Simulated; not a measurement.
Consider a (111) superlattice of 5 double layers of MgS and 13 of ZnSe (both in the zinc blende type), in-plane lattice that of Ge; the cell holds Mg5S5Zn13Se13 (MgS held in this type, which need not be the stable form). Offsets are the edge of ZnSe less that of MgS.

Values marked by level come from PBE (plane waves to 420 eV, PAW); r2SCAN (plane waves to 500 eV, PAW); HSE06 (plane waves to 420 eV, PAW). Geometries and values that name no level are of the first. Spin–orbit coupling is left out; PBE gaps are too small against experiment. Its k-point mesh 9×9×1, Fermi–Dirac width 0.01 eV. HSE06 ran on meshes of its own (6×6×2); its edges and gaps are taken over the mesh and over extra points off it, mostly where PBE has its edges.

### Question
Predict its period, gap and band alignment.

### Answer
The period is 59.24 Å and the in-plane lattice vector is 4.075 Å. The strain of bulk MgS held on this lattice, in plane and along the normal is +1.14 %, then -0.84 %. The strain of bulk ZnSe held on this lattice, in plane and along the normal is +0.52 %, then -0.31 % and the PBE gap of the superlattice over the mesh and listed points off it is 1.23 eV. The r2SCAN gap of the superlattice over the mesh and listed points off it is 1.77 eV and the valence offset, ZnSe less MgS (PBE) comes out as +1.22 eV. The valence offset, ZnSe less MgS (HSE06 edges on the PBE line-up) is +1.32 eV.
